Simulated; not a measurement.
Rutile FeF2, treated with rVV10 (plane waves, PAW).

Numerical settings: plane-wave cutoff 520 eV, 12×12×16 k mesh (along the axes of the cell as run), Fermi–Dirac smearing 0.05 eV, spin-polarised with parallel moments, scalar-relativistic PAW data made under PBE.

Computed at the level's own relaxed cell.

Question: What does this level give for the direct gap at Γ, lattice parameter c and equilibrium lattice constant a?

Answer: 
direct gap at Γ: 0.78 eV
lattice parameter c: 3.391 Å
equilibrium lattice constant a: 4.697 Å

Note: the magnetic order was assumed, not searched for or taken from measurement; the relaxation could not lower the start's symmetry, so the cell can be a saddle point above a distorted one; without U or exact exchange, gaps and moments of open d shells tend to come out too small; the bulk modulus comes from volumes at which shape and atoms were relaxed.

The computed numbers hold no vibrational or temperature effects.
